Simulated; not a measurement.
Consider ZnGeP₂ in the chalcopyrite structure (space group I-42d, No. 122; a = 5.500 Å, c = 10.844 Å). Axes: x, y, z lie along a, b, c of the conventional cell.

Structures relaxed with PBE (PAW, no SOC).

Base:

Simulated powder pattern, Cu Kα, λ = 1.54184 Å (kinematic, ideal powder, no thermal factors, no anomalous dispersion; the 14 strongest lines at most, above 2 %, up to 2θ = 90°):

```
2θ (°)  I/Imax (%)    hkl
------  ----------  -----
28.24          100  (112)
32.56          9.7  (200)
33.04          4.7  (004)
46.71           21  (220)
47.07           40  (204)
55.49           29  (312)
56.11           14  (116)
58.40          3.8  (224)
68.21          6.3  (400)
69.32          3.0  (008)
75.39          5.5  (332)
75.93           11  (316)
87.00           13  (424)
87.78          6.4  (228)
```

Modification: the symmetric strain tensor [0.0172 0.0107 0.0115; 0.0107 -0.0173 0.0131; 0.0115 0.0131 -0.0048], atoms relaxed at fixed cell.

Q: How do the reflections move or split?

A: 
Simulated powder pattern, Cu Kα, λ = 1.54184 Å (kinematic, ideal powder, no thermal factors, no anomalous dispersion; the 14 strongest lines at most, above 2 %, up to 2θ = 90°):

```tsv
2θ (°)	I/Imax (%)	hkl
27.63	100	(112)
28.46	98	(-1 1 2)
28.55	97	(1 -1 2)
28.58	97	(1 1 -2)
32.01	20	(200)
33.17	18	(020)
33.22	18	(004)
46.24	83	(220)
46.98	40	(024)
47.28	39	(2 -2 0)
47.35	39	(2 0 -4)
48.31	37	(0 2 -4)
53.93	16	(312)
55.41	15	(132)
```

The indices refer to the base's conventional cell; one index is shown for lines that coincide. The space group is now P1 (No. 1).

No phonon test of stability was made.
